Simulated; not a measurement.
Surface: wurtzite AlN(10-10), 3x2 cell, 3 double layers, lowest double layer fixed; cell 9.3 x 10.0 Å; about 6 Å thick over the host's atoms, 24 atoms held. Calculation: PBE-D3(BJ) (plane waves to 420 eV, PAW). Sampling: 1x1x1 k points. The slab states were run without spin polarisation. A thicker slab, a larger cell or a denser mesh can move such energies by a tenth of an eV or more. Energies are static: no zero-point or thermal part. Each state was relaxed from one prepared geometry.

One SiH2 a cell is brought to wurtzite AlN(10-10). Relaxed result near the molecule:

```csv
atom,x (Å),y (Å),z (Å)
Al(25),3.148,10.066,7.005
N(36),3.302,6.832,7.358
Al(37),3.277,4.870,7.289
Al(38),4.668,7.452,6.155
N(39),4.667,9.321,6.254
Al(49),6.188,10.061,7.007
N(60),6.036,6.835,7.356
Al(61),6.061,4.870,7.294
Si(a0),4.670,7.019,8.554
H(a1),4.658,6.454,9.924
H(a2),4.672,8.539,8.843
```

**Question.** What is the adsorption energy against the free SiH2 and the slab before, and how much of it is dispersion?

**Answer.** -2.15 eV (negative: bound); the D3 term gives -0.36 eV of it. Bonds to the surface: N(36)-Si(a0) 1.83 Å, Al(37)-Si(a0) 2.86 Å, Al(38)-Si(a0) 2.44 Å, N(60)-Si(a0) 1.83 Å, Al(61)-Si(a0) 2.85 Å.
